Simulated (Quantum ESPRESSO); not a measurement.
# Several settings converged on Ge (R-3m, 2 atoms in the cell)

```
Ge
1.0
    2.01041    -1.16071     3.28298
    0.00000     2.32142     3.28298
   -2.01041    -1.16071     3.28298
Ge
2
Cartesian
  0.00000   0.00000   0.05000
  0.00000   0.00000   2.46224
```

Base method: PBE, PSlibrary ultrasoft (PBE) pseudopotentials (plane waves; Quantum ESPRESSO 7.5).

Base settings: ecutwfc = 30 Ry; ecutrho = 180 Ry; occupations = smearing; smearing = fermi-dirac; degauss = 0.000734986 Ry; potentials = {Ge: Ge.pbe-n-rrkjus_psl.1.0.0.UPF}; K_POINTS = automatic 6 6 6 0 0 0; conv_thr = 1e-10 Ry.

The count of work is k-points × plane waves × bands × iterations; it is no time. 

**The cutoff for other potential files**

Level: DFT, PBE, plane waves, SSSP 1.1.2 efficiency (PBE) pseudopotentials.

In this ladder: pseudopotentials = {Ge: ge_pbe_v1.4.uspp.F.UPF}. Moved along: ecutrho.

The second cell is the first with its lattice scaled by 0.98.

The mesh stays at the base's, so the ladder's end is converged at best in this setting alone.

Only quantities that move along the ladder and can be compared are tabulated.

```csv
ecutwfc,free energy less the last step's (meV/atom),energy of the compressed cell less the first (meV/atom),pressure (GPa),largest difference of a force vector from the last step's (eV/Å),count of work / last
22 Ry,5112.73,10.06,-179.91,0.043,0.11
28 Ry,535.02,50.01,-26.01,0.000,0.15
35 Ry,23.88,41.29,1.36,0.000,0.21
42 Ry,12.96,41.31,2.69,0.000,0.28
50 Ry,7.88,41.33,2.65,0.000,0.36
60 Ry,6.98,41.30,2.74,0.000,0.47
75 Ry,5.57,41.32,2.75,0.000,0.66
100 Ry,0.00,41.33,2.58,0.000,1.0
```

Coarsest ecutwfc that holds the energy of the compressed cell less the first within 1 meV/atom of the last step, with all finer ones: 35 Ry, at 0.21 of the last step's count of work; the step before is off by 8.7 meV/atom.

Coarsest ecutwfc that holds the free energy within 5 meV/atom: not settled: the last two steps still differ by 5.6 meV/atom, over half the tolerance, so the ladder does not show it.

Coarsest ecutwfc that holds the forces within 0.02 eV/Å of the last step, with all finer ones: 28 Ry, at 0.15 of the last step's count of work; the step before is off by 0.043 eV/Å.

Two neighbours can agree and both be off: 50 Ry and 60 Ry differ by 0.90 meV/atom in the free energy, yet lie about 7.0 meV/atom from the last step.

At the lowest cutoff the pressure lies 182 GPa under the last step's, the usual sign of Pulay stress in an incomplete plane-wave basis.

**The density cutoff**

The second cell is the first with its lattice scaled by 0.98.

The mesh stays at the base's, so the ladder's end is converged at best in this setting alone.

Only quantities that move along the ladder and can be compared are tabulated.

| ecutrho | free energy less the last step's (meV/atom) | energy of the compressed cell less the first (meV/atom) | pressure (GPa) |
|---|---|---|---|
| 60 Ry | 4.94 | 45.24 | 3.26 |
| 90 Ry | -1.15 | 45.18 | 3.17 |
| 120 Ry | -0.74 | 44.93 | 3.13 |
| 150 Ry | -0.19 | 44.92 | 3.12 |
| 180 Ry | -0.06 | 44.94 | 3.13 |
| 240 Ry | 0.02 | 44.93 | 3.12 |
| 300 Ry | 0.01 | 44.93 | 3.12 |
| 360 Ry | 0.00 | 44.93 | 3.12 |
| 480 Ry | 0.00 | 44.93 | 3.12 |

Coarsest ecutrho that holds the free energy within 0.5 meV/atom of the last step, with all finer ones: 150 Ry; the step before is off by 0.74 meV/atom.

Coarsest ecutrho that holds the pressure within 0.1 GPa of the last step, with all finer ones: 90 Ry; the step before is off by 0.14 GPa.

Coarsest ecutrho that holds the energy of the compressed cell less the first within 0.2 meV/atom of the last step, with all finer ones: 120 Ry; the step before is off by 0.25 meV/atom.

The energy difference between the two cells stays within 1 meV/atom of the last step's from 60 Ry on, the total only from 120 Ry on: much of the error is common to both cells and cancels.

On the base run: the starting cell has typed, rounded lattice constants, without a prior relaxation at this level. Its lattice was rescaled by up to half a per cent. One atom was moved a little off its site on purpose. In the base run, with a pressure of about 3 GPa the cell is away from its equilibrium volume at this level.
